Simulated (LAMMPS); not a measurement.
Size series of Si (diamond structure), shape sphere, heated very fast in steps. The energy above bulk is the 0 K value, before heating, of the particle as cut from the crystal, with its surface unreconstructed.

Method: classical MD, pair style tersoff, file SiCGe.tersoff (SiCGe.tersoff-Si(D)-Ge), run in LAMMPS.

```tsv
atoms	melting temperature	energy above bulk	surface mobile from
87	-	0.900 eV/atom	1620 K
175	-	0.672 eV/atom	1974 K
705	about 2400 K (steps of 51 K)	0.430 eV/atom	2176 K
1683	about 2510 K (steps of 51 K)	0.351 eV/atom	2277 K
```

Caution (2 of the 4 rows): the potential energy dips on heating as the particle rearranges, so no melting point is read from it. The temperatures in the table come from fast heating and may include superheating; they are not equilibrium values. They also belong to this Tersoff potential, which melts bulk Si far above the measured melting point.
